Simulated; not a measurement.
Structure of amorphous B20Te30 (periodic cell):

```
CELL_PARAMETERS angstrom
     10.51896     0.00000     0.00000
      0.00000    10.51896     0.00000
      0.00000     0.00000    10.51896
ATOMIC_POSITIONS crystal
  B  0.65934 0.65063 0.90655
  B  0.01988 0.82163 0.40884
  B  0.17300 0.56697 0.87890
  B  0.14659 0.91285 0.49675
  B  0.94852 0.93872 0.30688
  B  0.48348 0.07834 0.02911
  B  0.23144 0.44294 0.79970
  B  0.92366 0.69329 0.44579
  B  0.17480 0.08233 0.28808
  B  0.72275 0.39819 0.82290
  B  0.76382 0.72809 0.39823
  B  0.08216 0.42218 0.86423
  B  0.05154 0.01123 0.19456
  B  0.01490 0.09266 0.33927
  B  0.25912 0.98348 0.38719
  B  0.13485 0.07163 0.45127
  B  0.35675 0.18204 0.02707
  B  0.67581 0.54590 0.78516
  B  0.89728 0.77318 0.30338
  B  0.99809 0.97708 0.46515
  Te 0.88194 0.02109 0.63688
  Te 0.03068 0.51132 0.40828
  Te 0.45318 0.00485 0.46778
  Te 0.46259 0.88515 0.12420
  Te 0.53209 0.60103 0.62086
  Te 0.28875 0.42106 0.59794
  Te 0.93215 0.66425 0.12696
  Te 0.54895 0.23151 0.35720
  Te 0.22010 0.07661 0.89994
  Te 0.65967 0.17153 0.12060
  Te 0.25942 0.56266 0.07949
  Te 0.11890 0.20126 0.61611
  Te 0.88373 0.26793 0.36533
  Te 0.61103 0.58981 0.35077
  Te 0.73280 0.92643 0.30489
  Te 0.58563 0.26365 0.72930
  Te 0.76228 0.82125 0.98050
  Te 0.91659 0.41289 0.73364
  Te 0.40063 0.37625 0.92165
  Te 0.45825 0.71808 0.88641
  Te 0.69434 0.46339 0.02742
  Te 0.17033 0.85794 0.08358
  Te 0.27314 0.25196 0.21405
  Te 0.79917 0.75333 0.61371
  Te 0.22337 0.76556 0.34246
  Te 0.25418 0.83646 0.65622
  Te 0.97287 0.10407 0.01440
  Te 0.06848 0.73346 0.81356
  Te 0.04691 0.37185 0.06605
  Te 0.55351 0.01373 0.83191
```

Level of theory: PBE-D3(BJ), scalar-relativistic without spin-orbit coupling, PAW (unnamed code default set, large-core Te) (plane waves to 420 eV). Neutral PBE cell, which sets geometry, pressure and energy: sampling: a 2×2×2 Γ-centred mesh; Fermi-Dirac width 0.05 eV; no spin polarisation.

The cell was made by melting and quenching with the CHGNet potential and then relaxed with DFT. The hot cell started wider than the set density and was brought back towards it in steps. It is the lowest in DFT energy of 2 quenches. It is a model cell: composition and starting density were chosen by hand, and all elements were melted together. The geometry includes D3(BJ) dispersion. Its density started from a set value of 5.35 and ended at 5.77 g/cm³. The quench (nominally 120 K/ps over its main leg) was far faster than any real one, so the model tends to hold more defects than a real film. One small periodic cell is one sample of the glass; other quenches scatter about these values. The volume was free in the relaxation, at fixed shape.

Task: Give the pressure, the energy against reference phases and the spacing of the highest filled and lowest empty levels.

Result: 
The pressure on a 2×2×2 Γ-centred mesh is 1.5 kbar, the largest force and stress component on that mesh (the relaxation ran on one k-point at (1/4, 1/4, 1/4)) comes out as 0.41 eV/Å and 0.5 GPa and the energy relative to trigonal Te + alpha boron (lowest mix at this level among the phases computed, not always the ambient ones) is 0.316 eV/atom. The gap on a 2×2×2 Γ-centred mesh (PBE) comes out as within the smearing (under twice its width).

The levels at the Fermi energy are partly filled. A closed spacing in one fast-quenched cell at PBE doesn't show the material to be a metal.

Neighbours within B-B 2.06 Å, B-Te 2.54 Å, Te-Te 3.31 Å count as bonded.
